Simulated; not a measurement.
System: cubic perovskite KZnF3. Method: r²SCAN (PAW).

Input file:

Input:
```yaml
crystal:
  lattice:
    - [4.0730605798, 0.0, 0.0]
    - [0.0, 4.0730605798, 0.0]
    - [0.0, 0.0, 4.0730605798]
  atoms:
    - { symbol: K, position: [0.0, 0.0, 0.0] }
    - { symbol: Zn, position: [0.5, 0.5, 0.5] }
    - { symbol: F, position: [0.5, 0.0, 0.5] }
    - { symbol: F, position: [0.0, 0.5, 0.5] }
    - { symbol: F, position: [0.5, 0.5, 0.0] }
basis:
  ecutwfc: 560
  ecutrho_ratio: 4
  xc_grid: 3
kpoints:
  mp_grid: { grid: [8, 8, 8] }
hamiltonian:
  xc: r2scan
  dispersion: none
  pseudopotentials: { kind: paw }
scf:
  occupations: { method: fermi_dirac, width: 0.01 }
  convergence: { dr2_threshold: 0.0000000005 }
output:
  forces: true
  stress: true
  eigenvalues: true
```

Q: How many irreducible k-points, plane waves at Γ does the program set up, and what pressure does the run end with?

A: 35 irreducible k-points, 2007 plane waves at Γ; P = -1.60 GPa, so the cell is stretched and would shrink at this level.

From the output:

```
Crystal: 5 atoms, lattice volume = 67.571 Å³
Basis set: ecut = 560 eV, 2007 PW (Γ), exchange–correlation on 96×96×96 points (27 copies of the dense FFT grid, shifted against one another)
Bands: 26, of which v1, the nominal top of the filled ones, is band 21 counted from 1 (20 counted from 0)
Symmetry: 48 space group operations
Space group: Pm-3m (ITA 221), of the structure as read, at distance tolerance 4.1e-5 Å
k-points: 35 of 512
Functional: x = r2scan, c = r2scan; τ floored in thin density (d = 2e-4 eV/Å³)
SCF iter   1: F=—  HF=-7302.852458 eV  |F-HF|=—  |Δ(HF+E_count)|=         —  Δρ=1.30e-2  dr2=6.24e-2  dr2_τ=8.34e-2
SCF iter   2: F=—  HF=-7302.901289 eV  |F-HF|=—  |Δ(HF+E_count)|=   4.88e-2  Δρ=4.12e-3  dr2=6.07e-3  dr2_τ=9.07e-4
  ...
SCF iter   8: F=—  HF=-7302.899657 eV  |F-HF|=—  |Δ(HF+E_count)|=   1.62e-8  Δρ=1.34e-6  dr2=8.35e-10  dr2_τ=9.71e-11
SCF iter   9: F=-7302.899657 eV  HF=-7302.899657 eV  |F-HF|=1.46e-11  |Δ(HF+E_count)|=  8.61e-10  Δρ=1.93e-7  dr2=2.05e-11  dr2_τ=2.31e-12
SCF 1 converged in 9 iterations: F = -7302.899657 eV  dr2 = 2.05e-11
SCF converged after 9 iterations
Free energy (F): -7302.899657 eV
Internal energy: -7302.899657 eV  (E = F + TS)
E sigma→0 (E₀):  -7302.899657 eV
Fermi energy:    5.782898 eV
--- Forces (eV/Å), atoms counted from 1 ---
  atom   1  K     -0.00000000     0.00000000    -0.00000000
  atom   2  Zn     0.00000000     0.00000000    -0.00000000
  atom   3  F      0.00000000    -0.00000000     0.00000000
  atom   4  F      0.00000000     0.00000000    -0.00000000
  atom   5  F     -0.00000000    -0.00000000     0.00000000
--- Stress (GPa, compression-positive) ---
       -1.601263       0.000000       0.000000
        0.000000      -1.601263       0.000000
        0.000000       0.000000      -1.601263
  P = ⅓ Tr σ = -1.6013 GPa (-16.013 kbar)
```

The cell is one volume of an energy–volume scan, off the minimum.

The PAW data were made under PBE.

Note: this is a single point with the cell and atoms held in the cubic structure; distorted structures were not tried here.

The program is an electronic-structure code.
